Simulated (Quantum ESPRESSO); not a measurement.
Worked example: self-consistent single point of ZnGa₂Te₄ (I-4, 7 atoms in the cell) in Quantum ESPRESSO.

Method of the run: LDA (PZ), GBRV 1.5 ultrasoft (LDA) pseudopotentials (plane waves; Quantum ESPRESSO).

The change in words: lattice scaled by 0.98. Reference geometry:
```yaml
crystal:
  lattice:
    - [-2.98221, 2.98221, 5.91281]
    - [2.98221, -2.98221, 5.91281]
    - [2.98221, 2.98221, -5.91281]
  atoms:
    - { symbol: Zn, position: [0.00000, 0.00000, 0.00000] }
    - { symbol: Ga, position: [0.50000, 0.50000, 0.00000] }
    - { symbol: Ga, position: [0.25000, 0.75000, 0.50000] }
    - { symbol: Te, position: [0.39751, 0.89436, 0.02697] }
    - { symbol: Te, position: [0.10564, 0.13261, 0.50315] }
    - { symbol: Te, position: [0.86739, 0.37054, 0.97303] }
    - { symbol: Te, position: [0.62946, 0.60249, 0.49685] }
```

Reference input (self-consistent single point, DFT, LDA (PZ), plane waves, GBRV 1.5 ultrasoft (LDA) pseudopotentials): ecutwfc = 50 Ry; ecutrho = 250 Ry; occupations = fixed; potentials = {Zn: zn_lda_v1.uspp.F.UPF, Ga: ga_lda_v1.4.uspp.F.UPF, Te: te_lda_v1.uspp.F.UPF}; K_POINTS = automatic 3 3 3 0 0 0; nbnd = 45; conv_thr = 1e-10 Ry; mixing_beta = 0.4. This run's input differs from it in these lines:

```diff
@@ -27,8 +27,8 @@
 Zn    0.0000000000    0.0000000000    0.0000000000
-Ga    0.0000000000    0.0000000000   11.1735896372
-Ga    5.6355582564    0.0000000000    5.5867948186
-Te    2.9520181259   -2.6480361135   14.1334735321
-Te    2.9875221429    2.6835401305   -2.9598838949
-Te    2.6835401305    8.2835943699    2.9598838949
-Te    2.6480361135    2.9520181259    8.2137057423
+Ga    0.0000000000    0.0000000000   10.9501181846
+Ga    5.5228474314    0.0000000000    5.4750590923
+Te    2.8929779415   -2.5950755511   13.8508044917
+Te    2.9277718803    2.6298694899   -2.9006863071
+Te    2.6298694899    8.1179229825    2.9006863071
+Te    2.5950755511    2.8929779415    8.0494318775
 K_POINTS {automatic}
@@ -36,5 +36,5 @@
 CELL_PARAMETERS {bohr}
-  -5.6355582564     5.6355582564    11.1735896372
-   5.6355582564    -5.6355582564    11.1735896372
-   5.6355582564     5.6355582564   -11.1735896372
+  -5.5228474314     5.5228474314    10.9501181846
+   5.5228474314    -5.5228474314    10.9501181846
+   5.5228474314     5.5228474314   -10.9501181846
```

Log, with long lists cut:

```
     Self-consistent Calculation

     iteration #  1     ecut=    50.00 Ry     beta= 0.40

     total energy              =   -1362.38372262 Ry
     estimated scf accuracy    <      61.35190047 Ry

     iteration #  2     ecut=    50.00 Ry     beta= 0.40

     total energy              =   -1395.17844537 Ry
     estimated scf accuracy    <      65.88929972 Ry

     iteration #  3     ecut=    50.00 Ry     beta= 0.40

     total energy              =   -1398.60463576 Ry
     estimated scf accuracy    <       9.54088005 Ry

   [... 12 blocks of this kind left out ...]

     iteration # 16     ecut=    50.00 Ry     beta= 0.40

     total energy              =   -1397.50877843 Ry
     estimated scf accuracy    <          3.1E-10 Ry

     iteration # 17     ecut=    50.00 Ry     beta= 0.40
     End of self-consistent calculation

     highest occupied, lowest unoccupied level (ev):     6.3595    7.5499

!    total energy              =   -1397.50877843 Ry
     estimated scf accuracy    <          6.5E-11 Ry

     convergence has been achieved in  17 iterations

     Forces acting on atoms (cartesian axes, Ry/au):

     atom    1 type  1   force =     0.00000000    0.00000000   -0.00000000
     atom    2 type  2   force =     0.00000000    0.00000000    0.00000000
     atom    3 type  2   force =     0.00000000    0.00000000    0.00000000
     atom    4 type  3   force =     0.01507643    0.00828728    0.00888330
     atom    5 type  3   force =     0.00828728   -0.01507643   -0.00888330
     atom    6 type  3   force =    -0.01507643   -0.00828728    0.00888330
     atom    7 type  3   force =    -0.00828728    0.01507643   -0.00888330

     Total force =     0.038724     Total SCF correction =     0.000011

          total   stress  (Ry/bohr**3)                   (kbar)     P=       20.00
   0.00014156   0.00000000   0.00000000           20.82        0.00        0.00
   0.00000000   0.00014156   0.00000000            0.00       20.82        0.00
   0.00000000   0.00000000   0.00012470            0.00        0.00       18.34

   JOB DONE.
```

The run converged in 17 iterations. Against the reference run the free energy rises by 4.6 meV/atom, the pressure goes from -1.25 to 2.00 GPa, the largest force goes from 0.163 to 0.498 eV/Å and the gap on the mesh goes from 1.026 to 1.190 eV.

The starting cell comes from a database of computed structures (which also holds hypothetical and non-ambient phases and stackings), without a prior relaxation at this level. Its lattice was rescaled by a random factor within 2.5 % of one. For this run, on top of that: lattice scaled by 0.98. Spin-orbit coupling is off.

Cost on one core of a shared machine: roughly 2 min.
